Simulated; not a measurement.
Data:

```
CELL_PARAMETERS angstrom
      0.02134     3.09792     3.05911
      3.09792     0.02134     3.05911
      3.11926     3.11926     0.00000
ATOMIC_POSITIONS crystal
  Al 0.99894 0.99894 0.00106
  Sb 0.75106 0.75106 0.74894
```

Level of theory: PBEsol with spin-orbit coupling, rigid bands (plane waves, PAW). Condition of this run: uniaxial stress along [110] of -1 GPa (compression positive) (the target of the relaxation). Cell: cell and atoms relaxed with PBEsol, then loaded as said.

Problem. What conductivity effective mass do dilute electrons have at 300 K?

Solution. 0.26 (x), 0.26 (y), 1.70 (z) mₑ, each from the diagonal element of the conductivity tensor. The stress also gives the tensor a large xy term: in the xy plane, electrons are lighter along [110] than across it.

Problem. What conductivity effective mass do dilute holes have at 300 K?

Solution. 0.35 mₑ along each of x, y and z, again from the diagonal elements. The mass isn't isotropic, though: the xy term has the opposite sign to that of the electrons, so in the xy plane holes are heavier along [110] than across it.

Problem. And the band gap?

Solution. 0.83 eV at this level; semilocal functionals usually fall short of the measured gap.

Rigid bands, one relaxation time for all states, no polarons.
